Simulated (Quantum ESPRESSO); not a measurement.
Quantum ESPRESSO 7.5, DFT, PBE, plane waves, SSSP 1.1.2 efficiency PBE: unreconstructed Si(100) slab of 3 layers, 1x1, atoms displaced, unrelaxed, 3 atoms. Basis and mesh were picked for this test and aren't claimed converged.

```json
{
  "cell": "3.84, 3.84, 26.72 Å; 90, 90, 90°",
  "distance_to_the_nearest_atom": "2.26 to 2.57 Å",
  "task": "scf",
  "k mesh": "6×6×1",
  "ecutwfc": "45 Ry",
  "ecutrho": "360 Ry",
  "occupations": "smearing",
  "smearing": "mv",
  "degauss": "0.02 Ry",
  "conv_thr": "3e-09 Ry",
  "tprnfor": "true",
  "tstress": "false",
  "k-point pools (-nk)": "8",
  "diagonalization": "david (default)",
  "k-points computed": "20",
  "bands": "10",
  "electrons": "12",
  "G-vectors of the density": "306249",
  "FFT grid": "45×45×320"
}
```

Settings of this run: mixing_mode = TF, mixing_beta = 1, mixing_ndim = 8; 8 ranks.

```tsv
SCF iteration	band solver's avg # of iterations (first pass)	estimated scf accuracy (Ry)
1	3.0	0.14834817
2	1.4	0.04984092
3	1.4	0.00899376
4	4.0	0.00216187
5	4.2	0.00113695
6	2.9	0.00051893
7	3.2	0.00032498
8	2.3	0.00020534
9	2.8	0.00013804
10	1.5	0.00009611
11	1.7	0.00007110
12	1.7	0.00004378
13	1.1	0.00002553
14	1.6	0.00000682
15	2.0	0.00000162
16	2.4	0.00000062
17	1.9	0.00000041
18	1.4	0.00000034
19	1.1	0.00000025
20	1.1	0.00000013
21	1.3	0.00000007
22	1.8	0.00000004
23	2.1	0.00000001
24	2.5	6.5E-09
25	2.5	3.5E-09
26	2.3	1.5E-09
```

It converged after 26 SCF iterations.

Task: Which change of one setting makes this cycle converge in far fewer steps?

Result: Several could match; the one computed here: mixing_mode = plain (12 SCF iterations), all else kept. The other changes of this size gave: mixing_beta = 0.7 (28); mixing_beta = 0.4 (38); mixing_beta = 0.2 (60); mixing_beta = 0.1 (78). The first change moves the result by: energy equal as printed, forces (largest component) 0.030 meV/Å. Counts are of single runs.
